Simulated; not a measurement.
Worked example: dielectric-response calculation of NaBr (Fm-3m, 2 atoms in the cell).

Computed with PBE (plane waves, PAW).

```yaml
crystal:
  lattice:
    - [0.00000, 2.97008, 2.97008]
    - [2.97008, 0.00000, 2.97008]
    - [2.97008, 2.97008, 0.00000]
  atoms:
    - { symbol: Na, position: [0.00000, 0.00000, 0.00000] }
    - { symbol: Br, position: [0.50000, 0.50000, 0.50000] }
```

Reference input (self-consistent single point, DFT, PBE, plane waves, default PAW files): basis.ecutwfc = 420 eV; kpoints.mp_grid.grid = 7 7 7; hamiltonian.xc = pbe; hamiltonian.pseudopotentials = {kind: paw} (the program's default PAW files); scf.occupations.method = fermi_dirac; scf.occupations.width = 0.02 eV. This run's input differs from it in these lines:

Input:
```diff
@@ -13,3 +13,3 @@
   mp_grid:
-    grid: [7, 7, 7]
+    grid: [11, 11, 11]
 hamiltonian:
@@ -20,8 +20,4 @@
   occupations:
-    method: fermi_dirac
-    width: 0.02
-output:
-  forces: true
-  eigenvalues: true
-  stress: true
+    method: fixed
+dielectric: {}
```

The program printed (abridged):

```
SCF iter   1: F=—  HF=-4272.755925 eV  |F-HF|=—  |Δ(HF+E_count)|=         —  Δρ=7.57e-4  dr2=5.43e-4  ethr=1.77e-3  ⟨swp⟩=5.0  Hψ=7707  notcnv=0  defer=240
all-band conjugate gradients solve this SCF's bands
preconditioner: auto → none
SCF iter   2: F=—  HF=-4272.756243 eV  |F-HF|=—  |Δ(HF+E_count)|=   3.18e-4  Δρ=9.44e-4  dr2=8.58e-4  ethr=3.39e-6  ⟨swp⟩=2.4  Hψ=3982  notcnv=0  defer=249
SCF iter   3: F=—  HF=-4272.756030 eV  |F-HF|=—  |Δ(HF+E_count)|=   2.12e-4  Δρ=5.18e-4  dr2=2.68e-4  ethr=3.39e-6  ⟨swp⟩=2.0  Hψ=1939  notcnv=0  defer=246
   [... lines left out ...]
SCF iter   7: F=—  HF=-4272.755946 eV  |F-HF|=—  |Δ(HF+E_count)|=   4.29e-7  Δρ=1.36e-5  dr2=1.84e-7  ethr=1.17e-8  ⟨swp⟩=2.0  Hψ=1829  notcnv=0
SCF iter   8: F=—  HF=-4272.755946 eV  |F-HF|=—  |Δ(HF+E_count)|=   4.94e-8  Δρ=5.88e-6  dr2=3.50e-8  ethr=1.15e-9  ⟨swp⟩=2.0  Hψ=1979  notcnv=0
SCF iter   9: F=—  HF=-4272.755946 eV  |F-HF|=—  |Δ(HF+E_count)|=   1.17e-8  Δρ=9.49e-7  dr2=8.65e-10  ethr=2.19e-10  ⟨swp⟩=2.0  Hψ=1945  notcnv=0
SCF iter  10: F=-4272.755946 eV  HF=-4272.755946 eV  |F-HF|=9.09e-13  |Δ(HF+E_count)|=  3.16e-10  Δρ=2.26e-8  dr2=1.02e-13  ethr=1.00e-12  ⟨swp⟩=3.0  Hψ=5937  notcnv=0
SCF 1 converged in 10 iterations: F = -4272.755946 eV  dr2 = 1.02e-13
DFPT response loops at Γ: preconditioner auto → none (the input reference at scf.mixing.eps_inf says where Resta's filter doesn't serve); β = 0.50 …
Free energy (F): -4272.755946 eV
Internal energy: -4272.755946 eV  (E = F + TS)
E sigma→0 (E₀):  -4272.755946 eV
Fermi energy:    1.566548 eV
--- Dielectric response (ions clamped): 1 representative field direction + reference, on 126 of 1331 k-points (Σ response iterations 7) ---
  k mesh reduced under 8 symmetry operations, with k and −k counted as one. Each operation leaves every solved perturbation unchanged …
  ε∞ (high-frequency dielectric tensor):
        2.884871    -0.000000     0.000000
   [... lines left out ...]
         0.00000    1.12914    0.00000
         0.00000   -0.00000    1.12914
    site 1:
        -1.12914    0.00000   -0.00000
         0.00000   -1.12914   -0.00000
         0.00000    0.00000   -1.12914
  Z* charge neutrality: 3.549e-5 e pre-enforcement
  k-mesh period / interband length: 46.2 Å / 1.62 Å = 28.53 at k = (0.0000, 0.0000, 0.0000), direct gap 4.204 eV — 14 or more, which is no proof of convergence
```

The run converged in 10 iterations. 

Summary of the result:
| Item | Result |
|---|---|
| Free energy E − TS (on the zero of these files) | -4272.7559 eV |
| Top of the valence band (on the code's own zero) | 1.57 eV |
| Gap on the k-point mesh | 4.20 eV |
| ε∞ at this k-point mesh, which may be far from converged in small-gap cells (xx, yy, zz) | 2.88, 2.88, 2.88 |
| Born charges at this mesh (mean of the diagonal, e) | Na 1.13, Br -1.13 |

The starting cell has typed, rounded lattice constants, without a prior relaxation at this level. Its lattice was rescaled by up to half a per cent.
